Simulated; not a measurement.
Pair distribution function (In-Sb) of InSb (zinc blende), cell In32Sb32, with the crystal as the starting point [in the run: it stayed crystalline; mean temperature 395 K (target 400 K); density 5.23 g/cm³, volume +10 % from the start crystal's; Γ point only, which a denser mesh shifts by -0.6 GPa in pressure and 0.05 eV/Å in forces], from MD at 395 K. Calculation: PBE (plane waves, PAW). Volume per atom 37.55 Å³, mean pressure 0.0 GPa.

```csv
r (Å),g(r)
1.90,0.00
1.94,0.00
1.98,0.00
2.02,0.00
2.06,0.00
2.10,0.00
2.14,0.00
2.18,0.00
2.22,0.00
2.26,0.00
2.30,0.00
2.34,0.00
2.38,0.00
2.42,0.00
2.46,0.00
2.50,0.00
2.54,0.00
2.58,0.00
2.62,0.01
2.66,0.17
2.70,0.77
2.74,2.48
2.78,5.31
2.82,8.69
2.86,11.3
2.90,12.2
2.94,10.6
2.98,8.05
3.02,5.16
3.06,3.21
3.10,1.54
3.14,0.71
3.18,0.33
3.22,0.17
3.26,0.05
3.30,0.01
3.34,0.00
3.38,0.00
3.42,0.00
3.46,0.00
3.50,0.00
3.54,0.00
3.58,0.00
3.62,0.00
3.66,0.00
3.70,0.00
3.74,0.00
3.78,0.00
3.82,0.00
3.86,0.00
3.90,0.00
3.94,0.00
3.98,0.00
4.02,0.00
4.06,0.00
4.10,0.00
4.14,0.00
4.18,0.00
4.22,0.00
4.26,0.00
4.30,0.00
4.34,0.00
4.38,0.00
4.42,0.00
4.46,0.00
4.50,0.00
4.54,0.00
4.58,0.00
4.62,0.00
4.66,0.00
4.70,0.00
4.74,0.00
4.78,0.01
4.82,0.01
4.86,0.01
4.90,0.04
4.94,0.07
4.98,0.13
5.02,0.20
5.06,0.28
5.10,0.39
5.14,0.61
5.18,0.93
5.22,1.32
5.26,1.69
5.30,2.16
5.34,2.67
5.38,3.24
5.42,3.73
5.46,4.17
```

From the above, determine where the first shell ends and the number of neighbours in it.

g is nil from 3.3 to 4.8 Å, so any cut there serves; 4.0 Sb round each In and 4.0 In round each Sb in the shell, from n = 4πρ∫r²g(r)dr, where ρ is the number density of the neighbour species alone (half that of all atoms).
